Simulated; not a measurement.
Consider As in the A7 type structure (space group R-3m, No. 166; a = 3.761 Å, c = 10.734 Å (hexagonal axes); layered).

The other end (x = 1) is Sb (space group R-3m, No. 166; layered): 30.67 Å³/atom, gap zero.

Level of theory: r2SCAN+rVV10, PAW, cutoff 500 eV, scalar-relativistic without spin-orbit coupling.

Before the change:

* **Shortest interatomic distance**: 2.517 Å
* **Band gap**: zero

One thing is altered: Sb replaces 62.5 % of the As, ordered in a cell of 8 atoms (starting symmetry Pm) and fully relaxed.

Tabulated Pauling electronegativity and covalent radius: As 2.18, 1.19 Å; Sb 2.05, 1.39 Å.

Starting cell:

```yaml
crystal:
  lattice:
    - [-2.02560, 3.50844, 0.00000]
    - [-2.02560, -1.16948, -3.85386]
    - [-8.10240, -4.67792, 7.70771]
  atoms:
    - { symbol: Sb, position: [0.00000, 0.54800, 0.11300] }
    - { symbol: As, position: [0.50000, 0.04800, 0.36300] }
    - { symbol: Sb, position: [0.00000, 0.54800, 0.61300] }
    - { symbol: As, position: [0.50000, 0.04800, 0.86300] }
    - { symbol: As, position: [0.00000, 0.45200, 0.38700] }
    - { symbol: Sb, position: [0.50000, 0.95200, 0.63700] }
    - { symbol: Sb, position: [0.00000, 0.45200, 0.88700] }
    - { symbol: Sb, position: [0.50000, 0.95200, 0.13700] }
```

**Question.** What does the calculation give for the shortest interatomic distance after the change?

**Answer.** The shortest interatomic distance goes up by 0.079 Å to 2.596 Å.

**Question.** What happens to the mixing energy?

**Answer.** The mixing energy comes out as +0.04 eV/atom (to 0.01 eV only: unlike meshes or grids).

**Question.** Predict the new band gap.

**Answer.** The band gap stays zero.

These are small ordered cells, not random alloys; other orderings at the same x differ. With Sb present, leaving out spin-orbit coupling can change the band edges. Stability against distortions was not tested. The final runs are not spin-polarised. The zero or small gap of Sb5As3 can change with the level of theory.
